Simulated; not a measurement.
IrO2 under a change: strain tensor (xx, yy, zz, yz, xz, xy) = (+0.38, −0.48, −1.76, −1.45, −0.27, +0.96) %

Base system: IrO2 in the rutile structure (space group P4_2/mnm, No. 136; a = 4.4877 Å, c = 3.1615 Å). Axes: x, y, z lie along a, b, c of the conventional cell.

One thing is altered: strain tensor (xx, yy, zz, yz, xz, xy) = (+0.38, −0.48, −1.76, −1.45, −0.27, +0.96) %; the atoms relax in the strained cell.

Calculations: r2SCAN (PAW, scalar-relativistic without spin-orbit coupling). k-mesh 11×11×15 (Γ-centred); smearing 0.05 eV (Fermi–Dirac).

| quantity | base | changed | shift |
|---|---|---|---|
| volume per atom | 10.61 Å³ | 10.41 Å³ | -0.20 Å³ |
| space group | P4_2/mnm (No. 136) | P-1 (No. 2) | – |
| shortest interatomic distance | 1.958 Å | 1.932 Å | -0.0269 Å |
| energy relative to the base (free energy F) | 0 meV/atom | +14 meV/atom | +14 meV/atom |
| pressure (mean of the normal stresses, compression positive) | 0.0 GPa | 7.2 GPa | +7.2 GPa |
| band gap | zero | zero | – |
| largest internal atomic displacement | – | 0.024 Å | – |
| stress (xx, yy, zz, yz, xz, xy; compression positive) (rough) | – | (4.3, 4.8, 12.4, 3.3, 0.6, -4.7) GPa | – |

Without a gap, meshes like the base's 11×11×15 leave anisotropic stresses uncertain by several tenths of a GPa, and small strain energies with them. Stability against distortions was not tested. No Hubbard U is applied, and correlation can decide whether such a compound is a metal. All final runs are without spin polarisation.
